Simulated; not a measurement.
BaSnO$_{3}$ under load (space group P4/mmm), PBEsol with spin-orbit coupling, rigid bands. Condition of this run: biaxial stress xx = yy = -1 GPa (compression positive) (the target of the relaxation). Band gap 0.80 eV, N_c = 1.64e18 cm⁻³ and N_v = 3.06e20 cm⁻³ at 300 K, conductivity masses along y (a = (4.13, 0.00, 0.00) Å; b = (0.00, 4.13, 0.00) Å; c = (0.00, 0.00, 4.11) Å) of 0.166 mₑ (electrons) and 2.00 mₑ (holes). Take k_BT = 0.02585 eV.

Question: Find the intrinsic carrier density and the intrinsic Fermi level.

Answer: n_i = √(N_c N_v) exp(−E_g/2k_BT) = 2.24e19 × exp(−15.47) = 4.3e12 cm⁻³. The level lies (k_BT/2) ln(N_v/N_c) = 68 meV from mid-gap (positive towards the conduction band). Each 0.1 eV added to the gap lowers n_i by a factor of 6.9.

Question: What built-in voltage has an abrupt junction with N_A = 1e17 and N_D = 1e17 cm⁻³, all dopants ionised?

Answer: V_bi = E_g/e − (k_BT/e) ln(N_c N_v/(N_A N_D)) = 0.80 − 0.02585 × 10.82 = 0.52 V, for the computed gap.

Question: What thermal injection velocity √(2k_BT/πm) limits a ballistic channel along the direction named?

Answer: 1.32e7 cm/s for electrons and 3.80e6 cm/s for holes, a ratio of √(m_h/m_e) = 3.47, for dilute carriers.

Rigid bands with the computed gap; masses take one relaxation time for all states. PBEsol strongly underestimates the gap of BaSnO$_{3}$, so the real intrinsic density is lower by many orders of magnitude and the real built-in voltage is much higher.
